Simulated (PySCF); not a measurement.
PySCF 2.14.0, PBE0/def2-svp: Sr(OH)(SH) ([OH][Sr][SH]), 5 atoms. The geometry is a generated start, not checked to be a minimum at this level.

```json
{
 "task": "energy and gradient",
 "method": "pbe0",
 "basis": "def2-svp",
 "mol.max_memory": "7000 MB",
 "mf.init_guess": "minao (default)",
 "mf.DIIS": "CDIIS (default)",
 "mf.diis_space": "8 (default)",
 "mf.conv_tol": "1e-09 (default)",
 "mf.grids.level": "3 (default)",
 "effective_core_potentials": "those of the basis set, past Kr",
 "basis functions (reference run)": "65",
 "grid points (reference run)": "74488"
}
```

```xyz
5

Sr    -0.4064    -0.6852     0.1982
O      1.3976    -1.2473    -0.4249
H      2.1373    -1.8528    -0.4231
S     -1.0823     1.8727    -0.1307
H     -2.0461     1.9126     0.7805
```
Charge 0, spin multiplicity 1.

The reference run uses exact four-centre integrals. One run each, on a shared machine, so no times are given.

Settings tried, all else as in the reference:
- density fitting, auxbasis = autoaux
- density fitting
- density fitting, auxbasis = def2-universal-jfit
- density fitting of J alone, exact K

Sort the settings: which keep to the reference within 1.0 meV/atom in energy, 10 meV/Å in forces (largest component), and which don't?

Within it: density fitting, auxbasis = autoaux; density fitting; density fitting of J alone, exact K. Outside: density fitting, auxbasis = def2-universal-jfit.

| setting | energy against the reference | difference in forces (largest component) |
|---|---|---|
| density fitting, auxbasis = autoaux | +0.11 meV/atom | 1.1 meV/Å |
| density fitting | −0.21 meV/atom | 1.8 meV/Å |
| density fitting of J alone, exact K | −0.51 meV/atom | 2.1 meV/Å |
| density fitting, auxbasis = def2-universal-jfit | +3300 meV/atom | 430 meV/Å |

Total energies are compared; such shifts often cancel in part in energy differences. def2-universal-jfit is made for Coulomb alone and misses functions that exchange needs. Also tried and not ranked: density fitting, auxbasis = def2-universal-jkfit (same energy as a listed run); COSX exchange (sgx_fit, pjs) with fitted J, mf.with_df.grids_level_i = 1, mf.with_df.grids_level_f = 1 (gradient came out as NaN); COSX exchange (sgx_fit, pjs) with fitted J, mf.with_df.grids_level_i = 1, mf.with_df.grids_level_f = 2 (default) (gradient came out as NaN); COSX exchange (sgx_fit, pjs) with fitted J, mf.with_df.grids_level_i = 1, mf.with_df.grids_level_f = 3 (gradient came out as NaN); COSX exchange (sgx_fit, pjs) with fitted J, mf.with_df.grids_level_i = 1, mf.with_df.grids_level_f = 4 (gradient came out as NaN). The tolerance is a choice made for this comparison.
